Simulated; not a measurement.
A structure of zinc blende HgTe, (111) cell, strained to MgTe (held in plane at the lattice of MgTe) off equilibrium:

```
CELL_PARAMETERS angstrom
      4.60327     0.00000     0.00000
     -2.30163     3.98654     0.00000
      0.00000     0.00000    11.71732
ATOMIC_POSITIONS crystal
  Hg 0.00000 0.00000 0.00000
  Te 0.00000 0.00000 0.25000
  Hg 0.33333 0.66667 0.33333
  Te 0.33333 0.66667 0.58333
  Hg 0.66667 0.33333 0.66667
  Te 0.66667 0.33333 0.91667
```

Level of theory: PBE (plane waves to 420 eV, PAW). Spin–orbit coupling is left out. Its k-point mesh 9×9×3, Fermi–Dirac width 0.01 eV.

**Question.** What forces act on the atoms (eV/Å, in the order given), and what is the pressure?

**Answer.** 
```
atom     Fx     Fy      Fz
----  -----  -----  ------
Hg1   0.000  0.000   0.160
Te2   0.000  0.000  -0.160
Hg3   0.000  0.000   0.160
Te4   0.000  0.000  -0.160
Hg5   0.000  0.000   0.160
Te6   0.000  0.000  -0.160
```

Pressure: 1.05 GPa.
